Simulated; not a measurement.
Consider this model of amorphous Hf10Si10O40 on rock-salt TiN (001). The frame is taken from a snapshot of dynamics held at 1440 K (mean kinetic temperature of the stretch 1442 K), run with the CHGNet potential and a short-range wall. O and N atoms were pushed apart under 1.9 Å during the dynamics, to hinder bonds among them. The film was packed at a set density and make-up, and crystal atoms are held in the hot stages. The stretch lasted under a few ps.

```xyz
132
Lattice="9.0090 0.0000 0.0000 0.0000 9.0090 0.0000 0.0000 0.0000 19.3258" Properties=species:S:1:pos:R:3 pbc="T T T"
N      0.2388     0.3054     0.3594
N      0.1192     3.2398    19.0226
N      0.1162     6.1507    19.0785
N      3.1010     0.3960    19.2614
N      3.0474     3.4204     0.3852
N      3.0189     6.3241     0.1830
N      6.1417     0.3037     0.2956
N      6.1031     3.4695     0.2843
N      6.0934     6.3044     0.2437
N      1.7100     1.6382     2.2393
N      1.5045     4.4354     2.1865
N      1.5906     7.8510     2.1838
N      4.8587     1.6502     2.4083
N      4.6323     4.6357     2.4576
N      4.4643     7.6209     2.2489
N      7.6331     1.7726     2.5644
N      7.7132     4.5593     2.3655
N      7.7552     7.8784     2.2642
N      0.3498     0.1087     4.5477
N      0.2829     3.2919     4.4968
N      0.2598     6.1656     4.0605
N      3.1380     0.2984     4.4165
N      3.2391     3.0937     4.4962
N      3.2818     6.5046     4.3035
N      6.0972     0.1965     4.4529
N      6.1970     3.3464     4.4936
N      6.2094     6.3003     4.3977
N      1.6824     1.6955     6.4655
N      1.7675     4.5926     6.4714
N      1.9218     7.5953     6.9976
N      4.7205     1.4347     6.5224
N      4.8879     4.8189     6.4928
N      4.6635     7.6593     6.3278
N      7.9096     1.3149     6.8999
N      7.8412     4.6831     6.7169
N      7.9274     7.4564     6.4805
Ti     1.5063     1.5984     0.1756
Ti     1.6264     4.4963     0.1003
Ti     1.7705     7.8380     0.0901
Ti     4.3436     1.8516     0.4367
Ti     4.6787     4.6738     0.4678
Ti     4.8871     7.8222     0.2172
Ti     7.5216     1.6383     0.3071
Ti     7.6967     4.6369    19.1155
Ti     7.8492     7.8286     0.1678
Ti     0.1894     0.1943     2.2435
Ti     0.2026     2.9523     2.0902
Ti     0.1135     6.1371     1.9791
Ti     3.2147     0.1816     2.1147
Ti     3.1814     3.2276     2.3687
Ti     2.8039     6.1620     2.1524
Ti     6.2931     0.2761     2.2251
Ti     6.1732     3.1938     2.5008
Ti     5.9845     6.1109     2.3623
Ti     1.6618     1.7395     4.4554
Ti     1.8996     4.7704     4.4332
Ti     1.6139     7.6525     4.5284
Ti     4.8863     1.6393     4.6576
Ti     4.5518     4.6356     4.3670
Ti     4.6048     7.7965     4.2527
Ti     7.7436     1.6695     4.3776
Ti     7.8279     4.8174     4.3256
Ti     7.7147     7.7139     4.2464
Ti     0.4518     8.8945     6.9120
Ti     0.1514     2.8953     6.5937
Ti     0.6438     6.1427     6.5278
Ti     3.0879     0.0613     6.5145
Ti     3.1195     2.9694     6.6446
Ti     3.5053     6.1748     6.3399
Ti     6.3230     8.8927     6.4630
Ti     6.3193     3.4467     6.7832
Ti     6.5390     5.9945     6.4346
Hf     6.9207     5.8792    14.0078
Hf     7.9464     1.5192     9.0101
Hf     6.0294     8.9956    11.5144
Hf     0.5284     6.3066    16.9152
Hf     3.3954     0.1286    17.3201
Hf     1.7889     7.5255     9.2051
Hf     4.4981     1.5286     8.9505
Hf     1.0679     4.7267    12.3747
Hf     6.1207     5.7315    10.7957
Hf     3.9515     4.2555    14.5205
Si     5.0007     2.9896    11.6512
Si     8.0835     4.9678     9.0648
Si     6.4543     1.6223    17.1003
Si     5.9610     6.9925    16.4366
Si     0.0416     7.7671    12.3921
Si     7.9220     3.5984    15.4441
Si     6.2858     0.1820    14.3843
Si     8.7371     1.5083    12.6398
Si     3.2365     4.2703     9.7000
Si     1.6479     3.1156    16.4544
O      0.2371     5.7913     8.4577
O      4.1802     1.6916    10.9447
O      2.4652     5.0347    13.7490
O      7.3057     6.8205    17.2648
O      8.6502     3.3070     8.6632
O      7.8203     1.3974    11.0868
O      5.1434     8.8297    13.2814
O      5.1797     5.7505    15.3884
O      1.5475     4.5195    17.1622
O      1.9210     7.8823    16.8218
O      8.9885     3.1426    12.7628
O      1.8484     1.8047    17.4489
O      3.0613     5.7404     8.8913
O      1.0710     7.1289    11.2267
O      7.7151     0.7656    13.8082
O      7.4691     7.8429    12.2034
O      8.1942     5.1686    15.4728
O      7.5000     0.7477    17.8411
O      6.3427     0.3757     9.4436
O      5.6917     5.3901    12.6581
O      0.0480     6.5105    13.3892
O      6.0890     2.6219     8.4502
O      2.9984     0.2726     8.9035
O      5.1504     7.3673    10.8207
O      2.8742     3.0011     8.6506
O      6.9958     3.9657    14.1538
O      6.6640     7.6906    15.1355
O      2.2836     4.2582    11.0261
O      9.0068     8.7884     8.8613
O      7.0801     3.1212    16.7218
O      4.6714     4.3504    10.4280
O      5.1778     2.0290    17.7796
O      4.9172     7.8312    17.3325
O      3.2015     2.9780    15.7005
O      6.0188     1.1364    15.5420
O      8.1315     4.9174    10.7707
O      0.9445     0.3736    12.7216
O      6.3601     5.0873     8.8213
O      0.2100     2.7062    15.7428
O      4.3139     2.9442    13.1848
```

Computed with PBE, scalar-relativistic without spin-orbit coupling (plane waves to 420 eV, PAW). Sampling: a 2×2×1 Γ-centred mesh; Fermi-Dirac width 0.1 eV; no spin polarisation.

What static pressure (without the ions' kinetic part) does the frame have on this sampling and cutoff?

4.83 GPa

Give the DFT forces beside those of the CHGNet potential, and the mean absolute difference of the components.


```
atom     Fx     Fy     Fz  Fx CHGNet  Fy CHGNet  Fz CHGNet
----  -----  -----  -----  ---------  ---------  ---------
N1    -1.94  -2.21  -2.46      -1.95      -1.47      -1.92
N2    -0.95  -0.68   2.41      -1.02      -0.48       2.11
N3     0.78   0.88  -0.41       0.52       0.77       0.17
N4     1.06  -2.01   1.82       1.06      -1.68       1.66
N5     2.53  -3.13  -1.92       2.14      -2.19      -1.01
N6     0.90  -1.09  -0.15       0.70      -0.68      -0.17
N7    -1.15  -1.48   0.86      -1.26      -1.28       0.96
N8     0.71  -1.67   0.44       0.87      -1.16       0.70
N9     0.32  -0.99   0.37       0.35      -0.38       0.74
N10   -0.08   0.18   0.61       0.34       0.42       0.32
N11    0.99   2.40   0.06       0.71       1.99       0.10
N12    1.04  -2.22   0.15       0.83      -1.82       0.04
N13   -2.51   0.68  -0.29      -2.19       0.52      -0.39
N14   -0.44   1.00  -2.22      -0.45       0.92      -1.65
N15    2.09   0.47  -1.08       1.39       0.28      -0.93
N16    0.72  -0.92  -4.33       0.72      -0.87      -3.52
N17   -0.44   1.37  -1.33      -0.10       1.16      -1.35
N18   -0.83  -2.63  -1.24      -0.89      -2.40      -0.90
N19   -2.08   1.16  -0.68      -1.60       0.81       0.01
N20   -0.83  -1.30  -0.17      -0.76      -0.82      -0.03
N21   -0.01   0.51   2.35       0.26       0.48       1.63
N22    0.93  -1.16   0.15       0.29      -0.78       0.05
N23   -0.26   0.22   0.35      -0.11       0.74       0.20
N24   -2.01  -4.36   0.38      -2.24      -3.92       0.51
N25    2.97  -0.86  -0.11       2.92      -0.89      -0.04
N26    0.64  -1.60   1.24       0.54      -0.99       1.28
N27    0.59  -1.19  -0.07       0.37      -0.72      -0.11
N28    0.20  -1.94   1.31       0.17      -1.21       0.89
N29    1.21  -0.46  -0.35       0.82      -0.18      -0.57
N30    0.13  -1.49  -1.01      -0.12      -1.04      -0.38
N31   -0.44   0.93   2.57      -0.39       0.63       2.48
N32   -0.23  -1.50   0.28      -0.64      -1.18      -0.04
N33    1.86   0.63   1.21       1.27       0.51       1.04
N34   -0.86   1.02  -1.75      -0.51       0.63      -1.39
N35    0.61  -1.39  -2.46       0.66      -1.19      -1.96
N36   -0.61   1.08  -0.06      -0.22       0.93      -0.47
Ti37   0.85   3.65  -1.75       0.90       2.99      -1.50
Ti38  -1.32   2.46  -0.02      -1.52       2.08      -0.50
Ti39  -1.10  -1.29  -0.35      -0.82      -1.10      -0.13
Ti40   4.18   0.92  -2.23       2.95       0.57      -1.50
Ti41  -0.08   1.57  -0.81      -0.07       1.46      -1.05
Ti42  -1.26  -1.05   0.79      -0.71      -0.96       0.19
Ti43   1.37   1.80   0.28       0.80       1.69      -0.60
Ti44  -0.89  -0.41   1.85      -0.46      -0.09       0.72
Ti45  -1.80  -0.50  -0.65      -1.37      -0.75      -0.99
Ti46   0.60   0.51   2.71       0.52       0.55       2.64
Ti47  -0.49   3.07   1.33      -0.41       2.00       0.87
Ti48  -0.27  -0.05   0.95      -0.35      -0.12       0.69
Ti49  -0.93   0.70   1.16      -0.44       0.20       1.44
Ti50  -0.96  -0.29   1.48      -0.70      -1.09       1.04
Ti51   1.79   0.66   0.73       1.21       0.62       0.53
Ti52  -1.41  -0.63   2.47      -1.21      -0.86       1.48
Ti53   0.44   0.65  -1.47       0.23       0.58      -0.82
Ti54   1.48   1.58  -0.70       1.24       0.96      -0.48
Ti55   0.41  -0.58  -0.99       0.19      -0.34      -0.77
Ti56  -2.01  -1.04  -0.37      -1.51      -0.94      -0.34
Ti57   1.14   0.58  -0.78       0.54       0.58      -1.23
Ti58  -2.16   1.54  -1.56      -1.66       1.55      -1.51
Ti59   1.94   0.75   1.81       1.24       0.44       1.71
Ti60   1.23   0.57   0.89       1.42       1.18       0.14
Ti61   0.19  -0.44   3.79       0.40       0.04       3.29
Ti62   0.49  -1.33   0.08       0.02      -0.86       0.24
Ti63   0.56   0.16   1.57       0.31      -0.18       1.13
Ti64  -3.41   1.84  -1.89      -2.15       1.14      -1.03
Ti65   0.23   2.24   0.05      -0.17       1.58      -0.15
Ti66  -3.82  -1.74  -0.06      -2.30      -1.14       0.12
Ti67   2.14   1.38  -0.01       1.41       1.08      -0.15
Ti68   0.08   2.19  -1.96       0.29       1.21      -1.04
Ti69  -1.78  -0.09   1.98      -1.00      -0.53       1.64
Ti70  -0.04   0.71  -0.09       0.08       0.36       0.00
Ti71  -1.68  -1.78  -1.06      -0.63      -1.10      -0.55
Ti72  -1.61   3.31  -0.27      -1.13       2.23       0.19
Hf73   1.10   1.09  -0.34       1.44       1.33      -0.15
Hf74  -1.67  -1.12   0.78      -1.01      -1.14       0.64
Hf75  -0.96   2.20  -3.15      -0.75       0.64      -2.53
Hf76  -1.34   0.73   1.78      -1.25       0.39       0.51
Hf77  -1.95   2.78  -1.52      -1.42       1.74      -1.97
Hf78   0.00  -0.17  -0.33      -0.05      -0.22       0.24
Hf79   0.49  -1.19  -0.57       0.46      -1.06      -0.27
Hf80  -1.34   2.12  -0.20      -1.29       1.67       0.29
Hf81   0.01  -0.65  -0.81       0.25       0.46      -0.67
Hf82   2.82  -0.05  -0.25       2.11       0.55       0.06
Si83   1.91  -1.61   1.70       0.27      -0.73       1.21
Si84  -1.00  -4.48   0.11      -1.73      -3.90       0.39
Si85   2.12   0.94  -3.91       2.12       1.26      -4.12
Si86  -0.85  -1.69   0.34      -1.25      -1.34      -0.01
Si87   4.66   1.34  -1.38       4.10       1.14      -1.01
Si88  -1.27  -0.45   0.22      -1.17      -0.16      -0.18
Si89   0.94  -1.32  -1.82       0.96      -1.57      -1.82
Si90  -1.89   0.10  -1.59      -1.20       0.01      -0.90
Si91  -2.93   2.47  -2.53      -2.69       1.87      -1.82
Si92   1.85  -4.47  -0.07       1.71      -3.46      -0.45
O93    2.58   3.49   0.98       2.30       3.16       0.27
O94    0.24   0.10  -0.16       0.89      -0.02       0.26
O95   -2.29   0.90  -0.60      -1.72       0.65      -0.72
O96    1.80  -0.84   0.69       1.96      -0.74       1.18
O97    0.78   2.15   0.73       0.51       1.95       0.52
O98    2.00  -0.57   3.76       1.19      -0.12       3.41
O99    0.47   0.61   1.62       0.35       0.70       1.14
O100   1.61   1.58   1.92       1.40       1.28       1.63
O101   0.05   2.83   0.04      -0.01       2.52       0.39
O102  -0.83  -1.33   0.79      -0.51      -0.91       0.77
O103   1.15  -2.04   0.52       0.88      -1.84       0.29
O104   0.80  -0.33  -0.40       0.67      -0.46       0.13
O105  -0.46   0.28   1.04      -0.37       0.16       0.60
O106  -0.19   0.36  -0.65      -0.25       0.35      -0.76
O107   0.28   1.19  -1.12       0.14       0.88      -1.19
O108  -0.51  -1.31  -0.86      -0.75      -0.56      -0.87
O109   3.86   3.28   3.29       3.50       3.09       3.26
O110   1.85  -0.71  -1.24       2.11      -1.06      -0.41
O111  -2.55  -0.77  -0.29      -2.36      -0.57      -0.18
O112  -1.19   0.18   0.07      -1.56      -0.36      -0.32
O113  -0.31  -1.67   1.44      -0.25      -1.50       1.18
O114   0.67   0.77   0.44       0.45       0.55      -0.03
O115  -1.22  -3.12  -0.47      -1.06      -2.43      -0.64
O116  -0.12   1.14  -0.29       0.02       0.85      -0.19
O117   2.03   1.14   1.71       1.60       0.90       1.45
O118  -1.21  -3.79  -0.82      -1.16      -3.77      -0.62
O119   0.07   1.98  -1.92       0.17       1.80      -1.91
O120  -0.14  -0.70  -0.97      -0.05      -0.52      -1.05
O121   2.62  -0.75  -0.03       1.92      -0.64      -0.02
O122  -0.71   0.72   0.41      -0.87       0.36       0.77
O123  -0.46  -1.57   0.88       0.19      -1.28       1.12
O124  -6.57  -0.85   2.03      -6.00      -0.56       2.33
O125  -0.10  -0.29  -0.63      -0.31      -0.29      -0.31
O126  -2.86  -0.07   1.24      -2.61       0.07       1.08
O127  -1.53   1.40   2.94      -1.28       1.42       3.05
O128  -0.23   1.38  -0.55      -0.21       0.88      -0.60
O129  -2.19  -1.59  -0.69      -1.89      -1.09      -0.77
O130   3.30   2.00   0.17       3.05       1.53       0.08
O131   2.27   0.14  -1.63       2.11      -0.09      -1.59
O132  -0.16   0.24  -1.20       0.59      -0.23      -1.97
```
(forces in eV/Å)
Mean absolute difference 0.340 eV/Å against an r.m.s. DFT component of 1.58 eV/Å.
